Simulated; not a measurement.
For HfBN (model structure, P6₃/mmc, No. 194, 6 atoms in the cell), PBEsol (PAW) gives:

* **lattice parameter a**: 3.139 Å
* **c axis length**: 6.818 Å
* **bulk modulus B0**: 194 GPa

### Question
What does r²SCAN (PAW) give for the same quantities?

### Answer

- lattice constant a: 3.165 Å (increases by 0.8 %)
- lattice parameter c: 6.861 Å (rises by 0.6 %)
- bulk modulus: 190 GPa (falls by 2.1 %)

Changes are worked out from the printed values.

Unless a cell is named, each level is at its own relaxed cell (PBEsol 9.70, r²SCAN 9.92 Å³/atom).

Levels without +SOC leave out spin–orbit coupling, which shifts energies and cells of such heavy elements.

Caveats: the bulk modulus is −V dP/dV from two relaxed cells at ±2 % in volume (PBEsol, r²SCAN). The program's density-functional and Hartree–Fock values are scalar-relativistic unless marked +SOC, with PAW data made under PBE.

A model structure was made by putting elements into a prototype or built by hand; it is no filed structure, need not be a known phase, and can be a saddle point held by its symmetry.
